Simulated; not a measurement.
The reference is SnS in the GeS type structure (space group Pnma, No. 62; a = 10.912 Å, b = 3.953 Å, c = 4.112 Å).

All numbers come from Kohn–Sham DFT with the PBEsol-D3(BJ) functional, run with PAW and 420 eV plane waves, no spin-orbit coupling.

Before the change:

- Shortest interatomic distance = 2.611 Å
- In-plane lattice parameter b = 3.953 Å

Now apply this change: a free-standing slab of 2 layers (8 atoms, 4 a layer) is cut normal to the stacking axis, with 15 Å of vacuum and the in-plane cell relaxed.

Problem. What happens to the shortest interatomic distance, thickness between the outermost nuclei, excess energy per area of both faces and in-plane lattice parameter b (axes named as in the bulk)?

Solution. The shortest interatomic distance decreases by 0.0377 Å, from 2.611 Å to 2.574 Å; the thickness between the outermost nuclei comes out as 8.31 Å; the excess energy per area of both faces (slab less bulk energy over the cell's area: twice a surface energy) comes out as 0.96 J/m²; the in-plane lattice parameter b goes up by 0.032 Å, from 3.953 Å to 3.985 Å.

Slab and bulk share an 8 × 8 k-mesh in the plane; along the stacking axis the bulk has 3 points and the slab 1. Whether these cells are dynamically stable was not tested.
